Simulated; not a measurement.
A calculation on Si (P6₃/mmc, No. 194, 4 atoms in the cell; start mp-165; another form than the element's usual one) returned lattice constant a 3.832 Å, lattice parameter c 6.342 Å, cohesive energy 4.66 eV/atom.

Which level of theory produced these numbers?
A) LDA
B) r²SCAN
C) PBEsol
D) PBE-D3(BJ)

B, r²SCAN

The others give: PBEsol 3.825 Å, 6.324 Å, 4.93 eV/atom; LDA 3.802 Å, 6.290 Å, 5.28 eV/atom; PBE-D3(BJ) 3.816 Å, 6.313 Å, 4.86 eV/atom.

Unless a cell is named, each level is at its own relaxed cell (LDA 19.68, PBE-D3(BJ) 19.90, PBEsol 20.03, r²SCAN 20.16 Å³/atom).

Caveats: the relaxation could not lower the start's symmetry, so the cell can be a saddle point above a distorted one (PBEsol, LDA, PBE-D3(BJ), r²SCAN). The program's density-functional and Hartree–Fock values are scalar-relativistic unless marked +SOC, with PAW data made under PBE.

A start named mp-… is a Materials Project structure, which need not be a measured phase.
